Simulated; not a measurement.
# A computed series for GaSe: response to strain

The parent structure is GaSe in the beta-GaS type structure (space group P6_3/mmc, No. 194; a = 3.7530 Å, c = 16.1176 Å; layered, stacked along the Cartesian z axis). Axes: x lies along a and z along c of the hexagonal cell.

Strains are applied to the cell and any free atomic positions relax; under biaxial strain the out-of-plane vector relaxes too.

Computed with r2SCAN+rVV10 (PAW, without spin-orbit coupling), earlier PAW set.

| case | hole mass | ratio −ε⊥/ε∥ | shortest interatomic distance |
|---|---|---|---|
| base | 0.12 mₑ along c, 1.8 mₑ across (at Γ) | – | 2.432 Å |
| biaxial strain +1.47 %, plane normal [001], relaxed out of plane | 0.11 mₑ out of plane, 1.5 mₑ in plane (at Γ) | 0.55 | 2.434 Å |
| biaxial strain +4.43 %, plane normal [001], relaxed out of plane | ? | 0.58 | 2.439 Å |
| biaxial strain +4.59 %, plane normal [001], relaxed out of plane | 0.061 mₑ out of plane, 1.7 mₑ in plane (at Γ) | 0.58 | 2.439 Å |

Problem. What belongs in the blanks?

Solution. 
- biaxial strain +4.43 %, plane normal [001], relaxed out of plane, hole mass: 0.064 mₑ out of plane, 1.6 mₑ in plane (at Γ)

The levels and masses belong to the bands next to the band gap. Masses are band curvatures over ±0.01 Å⁻¹ around the edge. No phonon test of stability was made.
